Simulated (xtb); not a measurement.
xtb 6.7.1, GFN1-xTB: In(F)(OH)(OMe) (C[O][In]([OH])[F]), 9 atoms. The geometry is a generated start, not checked to be a minimum at this level.

run flags: --grad
method: GFN1-xTB
--acc: 1 (default)
--etemp (K): 300 (default)
basis functions: 34
valence electrons: 30

```xyz
9

In     0.3801     1.1892     0.4548
F      1.1050     3.0235     0.6489
O     -0.9590     0.6913     1.7839
H     -1.1455     1.4200     2.3729
O      0.9034    -0.1757    -0.9120
C      0.0768    -1.3006    -1.0509
H     -0.7519    -1.1042    -1.7390
H      0.7170    -2.0868    -1.4624
H     -0.3259    -1.6566    -0.0961
```

One run each on 1 thread. Values of broydamp tried: 0.02, 0.05, 0.1, 0.2, 0.4 (default), 0.6, 0.8, 1.

Question: How does the count of SCC iterations change with broydamp, and where is it least?

Answer: Fewest SCC iterations, within one of each other: 0.2 with 12, 0.4 (default) with 11, 0.6 with 11, 0.8 with 11, 1 with 12. The count rises to 18 at 0.02. All converge to one solution.

| broydamp | SCC iterations | end |
|---|---|---|
| 0.02 | 18 | same solution |
| 0.05 | 17 | same solution |
| 0.1 | 15 | same solution |
| 0.2 | 12 | same solution |
| 0.4 (default) | 11 | same solution |
| 0.6 | 11 | same solution |
| 0.8 | 11 | same solution |
| 1 | 12 | same solution |
